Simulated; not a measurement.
Base system: YN in the rock salt structure (space group Fm-3m, No. 225; a = 4.906 Å). Axes: x, y, z lie along the cube axes.

Calculations: plane-wave PAW DFT at the PBE level (unnamed code 420 eV), no SOC.

Before the change:

The valence-band top at Γ is 0.00, 0.00, 0.00 eV.

The change: biaxial strain −1.50 %, plane normal [001], relaxed out of plane (Cartesian); in-plane vectors clamped, the third vector and the atoms free.

Estimate the effect on the energy relative to the base, valence-band top at Γ and ratio −ε⊥/ε∥.

The energy goes up by 7.8 meV/atom; the valence-band top at Γ (three highest levels, from the VBM) becomes 0.00, 0.00, -0.10 eV (base: 0.00, 0.00, 0.00 eV); the ratio −ε⊥/ε∥ amounts to 0.54.

The levels and masses belong to the bands next to the band gap. Whether these cells are dynamically stable was not tested.
